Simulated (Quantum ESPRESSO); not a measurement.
Quantum ESPRESSO run on PbSe (Fm-3m, 2 atoms in the cell): self-consistent single point

Computed with PBE, PseudoDojo standard norm-conserving (PBE) pseudopotentials (plane waves; Quantum ESPRESSO).

This input was run:

```fortran
&CONTROL
    calculation = 'scf'
    prefix = 'pbse'
    outdir = './tmp/'
    pseudo_dir = './'
    verbosity = 'high'
    tprnfor = .true.
    tstress = .true.
/
&SYSTEM
    ibrav = 2
    celldm(1) = 11.56512388
    nat = 2
    ntyp = 2
    ecutwfc = 90
    occupations = 'smearing'
    smearing = 'fd'
    degauss = 0.000734986
/
&ELECTRONS
    conv_thr = 1.0d-10
    mixing_beta = 0.3
/
ATOMIC_SPECIES
Pb   207.2000  Pb.upf
Se    78.9710  Se.upf
ATOMIC_POSITIONS {crystal}
Pb    0.00000000    0.00000000    0.00000000
Se    0.50000000    0.50000000    0.50000000
K_POINTS {automatic}
6 6 6  0 0 0
```

Output, abridged:

```
     G-vector sticks info
     --------------------
     sticks:   dense  smooth     PW     G-vecs:    dense   smooth      PW
     Sum        1663    1663    475                44543    44543    6855

     bravais-lattice index     =            2
     lattice parameter (alat)  =      11.5651  a.u.
     unit-cell volume          =     386.7149 (a.u.)^3
     number of atoms/cell      =            2
     number of atomic types    =            2
     number of electrons       =        30.00
     number of Kohn-Sham states=           19
     kinetic-energy cutoff     =      90.0000  Ry
     charge density cutoff     =     360.0000  Ry
     scf convergence threshold =      1.0E-10
     mixing beta               =       0.3000
     number of iterations used =            8  plain     mixing
     Exchange-correlation= PBE
                           (   1   4   3   4   0   0   0)

     crystal axes: (cart. coord. in units of alat)
               a(1) = (  -0.500000   0.000000   0.500000 )
               a(2) = (   0.000000   0.500000   0.500000 )
               a(3) = (  -0.500000   0.500000   0.000000 )

     reciprocal axes: (cart. coord. in units 2 pi/alat)
               b(1) = ( -1.000000 -1.000000  1.000000 )
               b(2) = (  1.000000  1.000000  1.000000 )
               b(3) = ( -1.000000  1.000000 -1.000000 )

     ./Pb.upf
     Pseudo is Norm-conserving + core correction, Zval = 14.0
     Using radial grid of 1692 points,  8 beta functions with:

     ./Se.upf
     Pseudo is Norm-conserving + core correction, Zval = 16.0
     Using radial grid of 1214 points,  6 beta functions with:

     atomic species   valence    mass     pseudopotential
     Pb               14.00   207.20000     Pb( 1.00)
     Se               16.00    78.97100     Se( 1.00)

     48 Sym. Ops., with inversion, found

     point group O_h (m-3m)
     there are 10 classes
   Cartesian axes

     site n.     atom                  positions (alat units)
         1        Pb     tau(   1) = (   0.0000000   0.0000000   0.0000000  )
         2        Se     tau(   2) = (  -0.5000000   0.5000000   0.5000000  )

   Crystallographic axes

     site n.     atom                  positions (cryst. coord.)
         1        Pb     tau(   1) = (  0.0000000  0.0000000  0.0000000  )
         2        Se     tau(   2) = (  0.5000000  0.5000000  0.5000000  )

     number of k points=    16  Fermi-Dirac smearing, width (Ry)=  0.0007
                       cart. coord. in units 2pi/alat
        k(    1) = (   0.0000000   0.0000000   0.0000000), wk =   0.0092593
        k(    2) = (  -0.1666667   0.1666667  -0.1666667), wk =   0.0740741
        k(    3) = (  -0.3333333   0.3333333  -0.3333333), wk =   0.0740741
   [... 13 lines left out ...]

     Dense  grid:    44543 G-vectors     FFT dimensions: (  50,  50,  50)

     Initial potential from superposition of free atoms

     starting charge      29.9978, renormalised to      30.0000

     Self-consistent Calculation

     iteration #  1     ecut=    90.00 Ry     beta= 0.30
     Davidson diagonalization with overlap

---- Real-time Memory Report at c_bands before calling an iterative solver
            90 MiB given to the printing process from OS
            61 MiB allocation reported by mallinfo(arena+hblkhd)
------------------
     ethr =  1.00E-02,  avg # of iterations =  3.6

     Threshold (ethr) on eigenvalues was too large:
     Diagonalizing with lowered threshold

     Davidson diagonalization with overlap

---- Real-time Memory Report at c_bands before calling an iterative solver
            97 MiB given to the printing process from OS
            65 MiB allocation reported by mallinfo(arena+hblkhd)
------------------
     ethr =  2.53E-04,  avg # of iterations =  3.3

     total energy              =    -382.31718677 Ry
     estimated scf accuracy    <       0.07336965 Ry

     iteration #  2     ecut=    90.00 Ry     beta= 0.30
     Davidson diagonalization with overlap

---- Real-time Memory Report at c_bands before calling an iterative solver
           104 MiB given to the printing process from OS
            78 MiB allocation reported by mallinfo(arena+hblkhd)
------------------
     ethr =  2.45E-04,  avg # of iterations =  1.9

     total energy              =    -382.32292036 Ry
     estimated scf accuracy    <       0.00765849 Ry

     iteration #  3     ecut=    90.00 Ry     beta= 0.30
     Davidson diagonalization with overlap

---- Real-time Memory Report at c_bands before calling an iterative solver
           106 MiB given to the printing process from OS
            79 MiB allocation reported by mallinfo(arena+hblkhd)
------------------
     ethr =  2.55E-05,  avg # of iterations =  3.6

     total energy              =    -382.32405741 Ry
     estimated scf accuracy    <       0.00117166 Ry

   [... 7 blocks of this kind left out ...]

     iteration # 11     ecut=    90.00 Ry     beta= 0.30
     Davidson diagonalization with overlap

---- Real-time Memory Report at c_bands before calling an iterative solver
           116 MiB given to the printing process from OS
            89 MiB allocation reported by mallinfo(arena+hblkhd)
------------------
     ethr =  2.15E-12,  avg # of iterations =  2.0

     total energy              =    -382.32419805 Ry
     estimated scf accuracy    <          1.2E-10 Ry

     iteration # 12     ecut=    90.00 Ry     beta= 0.30
     Davidson diagonalization with overlap

---- Real-time Memory Report at c_bands before calling an iterative solver
           116 MiB given to the printing process from OS
            89 MiB allocation reported by mallinfo(arena+hblkhd)
------------------
     ethr =  4.02E-13,  avg # of iterations =  2.1

     End of self-consistent calculation

          k = 0.0000 0.0000 0.0000 (  5601 PWs)   bands (ev):

   -37.7744 -37.7744 -37.7721 -37.7721 -37.7721  -7.3130  -7.3130  -7.3130
    -7.3068  -7.3068  -4.0923   3.2001   7.6282   7.6282   7.6282  14.2180
    14.2180  14.2180  16.0399

     occupation numbers
     1.0000   1.0000   1.0000   1.0000   1.0000   1.0000   1.0000   1.0000
     1.0000   1.0000   1.0000   1.0000   1.0000   1.0000   1.0000   0.0000
     0.0000   0.0000   0.0000

          k =-0.1667 0.1667-0.1667 (  5606 PWs)   bands (ev):

   -37.7744 -37.7744 -37.7720 -37.7720 -37.7720  -7.3146  -7.3146  -7.3120
    -7.3032  -7.3032  -3.8855   2.5429   7.7013   7.7013   8.0797  12.6410
    13.1689  13.1689  15.8415

     occupation numbers
     1.0000   1.0000   1.0000   1.0000   1.0000   1.0000   1.0000   1.0000
     1.0000   1.0000   1.0000   1.0000   1.0000   1.0000   1.0000   0.0000
     0.0000   0.0000   0.0000

   [... 14 blocks of this kind left out ...]

     the Fermi energy is     9.6547 ev

!    total energy              =    -382.32419805 Ry
     estimated scf accuracy    <          8.9E-12 Ry
     smearing contrib. (-TS)   =      -0.00000000 Ry
     internal energy E=F+TS    =    -382.32419805 Ry

     The total energy is F=E-TS. E is the sum of the following terms:
     one-electron contribution =    -173.35233924 Ry
     hartree contribution      =      99.90533537 Ry
     xc contribution           =     -87.47377330 Ry
     ewald contribution        =    -221.40342088 Ry

     convergence has been achieved in  12 iterations

     Forces acting on atoms (cartesian axes, Ry/au):

     atom    1 type  1   force =     0.00000000    0.00000000    0.00000000
     atom    2 type  2   force =    -0.00000000   -0.00000000   -0.00000000

     Total force =     0.000000     Total SCF correction =     0.000000

          total   stress  (Ry/bohr**3)                   (kbar)     P=       23.17
   0.00015748  -0.00000000  -0.00000000           23.17       -0.00       -0.00
  -0.00000000   0.00015748  -0.00000000           -0.00       23.17       -0.00
  -0.00000000  -0.00000000   0.00015748           -0.00       -0.00       23.17

   JOB DONE.
```

The run converged in 12 iterations.

The starting cell has typed, rounded lattice constants, without a prior relaxation at this level.
